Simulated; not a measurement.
Consider this model of monolayer hBN, Re adatom. The frame is taken from a snapshot of dynamics held at 750 K (mean kinetic temperature of the stretch 727 K), run with the CHGNet potential and a short-range wall. The name is that of the starting crystal, which the dynamics can distort; the cell is held at a set size, which can lie a per cent or two off the relaxed lattice, and any defect was built in by hand and is neutral. The stretch lasted under a few ps.

```yaml
crystal:
  lattice:
    - [12.73182, 0.00000, 0.00000]
    - [0.00000, 13.23129, 0.00000]
    - [0.00000, 0.00000, 20.00000]
  atoms:
    - { symbol: B, position: [0.99923, 0.12170, 0.50414] }
    - { symbol: N, position: [0.09046, 0.06048, 0.50696] }
    - { symbol: B, position: [0.10163, 0.28816, 0.50311] }
    - { symbol: N, position: [0.00127, 0.22805, 0.49842] }
    - { symbol: B, position: [0.99389, 0.45319, 0.50378] }
    - { symbol: N, position: [0.09640, 0.39860, 0.50767] }
    - { symbol: B, position: [0.09455, 0.61214, 0.49564] }
    - { symbol: N, position: [0.99647, 0.55601, 0.49432] }
    - { symbol: B, position: [0.99729, 0.77777, 0.49567] }
    - { symbol: N, position: [0.09791, 0.72606, 0.49406] }
    - { symbol: B, position: [0.08828, 0.94509, 0.49505] }
    - { symbol: N, position: [0.99665, 0.88696, 0.50019] }
    - { symbol: B, position: [0.18852, 0.12070, 0.51356] }
    - { symbol: N, position: [0.29613, 0.06405, 0.51533] }
    - { symbol: B, position: [0.29901, 0.27734, 0.52173] }
    - { symbol: N, position: [0.19295, 0.22797, 0.50559] }
    - { symbol: B, position: [0.19947, 0.44973, 0.50435] }
    - { symbol: N, position: [0.30115, 0.39253, 0.50433] }
    - { symbol: B, position: [0.30120, 0.60739, 0.50858] }
    - { symbol: N, position: [0.19627, 0.55595, 0.51230] }
    - { symbol: B, position: [0.19395, 0.77898, 0.49698] }
    - { symbol: N, position: [0.29672, 0.71811, 0.49001] }
    - { symbol: B, position: [0.30154, 0.95826, 0.49701] }
    - { symbol: N, position: [0.20132, 0.89491, 0.49675] }
    - { symbol: B, position: [0.39608, 0.11199, 0.51582] }
    - { symbol: N, position: [0.49401, 0.06516, 0.51797] }
    - { symbol: B, position: [0.48955, 0.28554, 0.50774] }
    - { symbol: N, position: [0.39431, 0.22426, 0.51345] }
    - { symbol: B, position: [0.39561, 0.44921, 0.49620] }
    - { symbol: N, position: [0.48790, 0.39077, 0.50627] }
    - { symbol: B, position: [0.49736, 0.61033, 0.49499] }
    - { symbol: N, position: [0.39777, 0.56144, 0.50167] }
    - { symbol: B, position: [0.39770, 0.77589, 0.48137] }
    - { symbol: N, position: [0.48645, 0.72427, 0.50079] }
    - { symbol: B, position: [0.50072, 0.95509, 0.50840] }
    - { symbol: N, position: [0.39958, 0.89687, 0.49807] }
    - { symbol: B, position: [0.59396, 0.12940, 0.51598] }
    - { symbol: N, position: [0.69560, 0.06312, 0.51521] }
    - { symbol: B, position: [0.69324, 0.28395, 0.49554] }
    - { symbol: N, position: [0.59312, 0.23598, 0.50146] }
    - { symbol: B, position: [0.59311, 0.44983, 0.49281] }
    - { symbol: N, position: [0.69532, 0.39431, 0.47929] }
    - { symbol: B, position: [0.69634, 0.62259, 0.49104] }
    - { symbol: N, position: [0.59319, 0.55805, 0.50124] }
    - { symbol: B, position: [0.58799, 0.77673, 0.50329] }
    - { symbol: N, position: [0.69306, 0.72686, 0.48515] }
    - { symbol: B, position: [0.69765, 0.94319, 0.51485] }
    - { symbol: N, position: [0.59469, 0.88882, 0.51508] }
    - { symbol: B, position: [0.79995, 0.11134, 0.50974] }
    - { symbol: N, position: [0.89971, 0.05755, 0.51143] }
    - { symbol: B, position: [0.89939, 0.28750, 0.50053] }
    - { symbol: N, position: [0.79469, 0.22702, 0.49380] }
    - { symbol: B, position: [0.79927, 0.45175, 0.48208] }
    - { symbol: N, position: [0.89674, 0.39296, 0.49441] }
    - { symbol: B, position: [0.89563, 0.61700, 0.48948] }
    - { symbol: N, position: [0.79748, 0.55631, 0.48233] }
    - { symbol: B, position: [0.79687, 0.78024, 0.49968] }
    - { symbol: N, position: [0.89669, 0.72260, 0.49478] }
    - { symbol: B, position: [0.89435, 0.94867, 0.49868] }
    - { symbol: N, position: [0.80187, 0.88374, 0.50802] }
    - { symbol: Re, position: [0.31133, 0.82531, 0.57723] }
```

The numbers are results of PBE, scalar-relativistic without spin-orbit coupling (plane waves to 420 eV, PAW), not measurements. Sampling: a 2×2×1 Γ-centred mesh; Fermi-Dirac width 0.02 eV; collinear spin, started from a total moment of 1 μB (at the end a net moment of 1.0 μB).

Question: What forces act on the atoms?

Answer: 
```tsv
atom	Fx	Fy	Fz
B1	-1.62	-2.07	0.28
N2	2.07	-0.97	-0.66
B3	-2.63	0.00	0.10
N4	-1.18	2.38	0.73
B5	0.97	-3.44	-1.02
N6	0.35	-1.13	-0.41
B7	1.73	0.58	1.50
N8	-0.84	3.95	-0.29
B9	0.09	-0.14	0.17
N10	-2.42	-2.40	-0.17
B11	3.78	1.81	2.09
N12	-1.82	1.26	-1.30
B13	1.58	-2.48	-1.19
N14	-1.66	0.06	-0.68
B15	-1.68	2.21	-4.06
N16	2.63	0.51	2.18
B17	-0.43	-1.48	1.20
N18	-2.51	-0.94	0.70
B19	-2.95	2.40	-1.14
N20	0.48	2.11	-1.31
B21	2.80	1.19	0.27
N22	-0.41	2.29	0.11
B23	-1.92	-1.90	1.47
N24	-1.51	-0.03	-1.35
B25	-1.58	2.67	0.04
N26	3.05	-1.22	-0.51
B27	0.64	-1.46	-0.22
N28	0.89	-0.21	1.17
B29	-0.46	0.04	2.38
N30	3.37	2.79	-1.67
B31	-1.50	2.42	1.59
N32	0.80	-3.33	-1.06
B33	-2.64	2.30	2.44
N34	5.63	-2.06	-1.09
B35	-0.23	-1.46	1.18
N36	-0.42	-0.75	-1.52
B37	0.79	-3.19	-0.98
N38	-0.08	-1.48	0.22
B39	1.97	1.04	-1.47
N40	-0.81	-1.77	1.31
B41	0.60	-1.90	0.62
N42	-0.56	0.42	1.34
B43	-0.29	-4.98	-0.70
N44	2.39	1.20	-1.37
B45	0.79	1.12	-0.72
N46	-0.09	1.80	2.27
B47	-0.43	1.13	-0.29
N48	0.67	0.96	-0.68
B49	-1.44	2.34	-0.90
N50	-0.78	0.54	-1.34
B51	-1.16	-3.24	-1.49
N52	1.26	-0.46	1.86
B53	-1.54	-3.19	0.75
N54	0.16	2.34	0.37
B55	0.33	-2.95	-0.14
N56	-0.65	4.68	0.65
B57	-0.12	-2.29	-1.52
N58	-0.41	1.38	0.11
B59	1.91	-1.23	2.45
N60	-2.46	4.58	-0.01
Re61	-0.51	-0.34	-0.27
```
(forces in eV/Å)
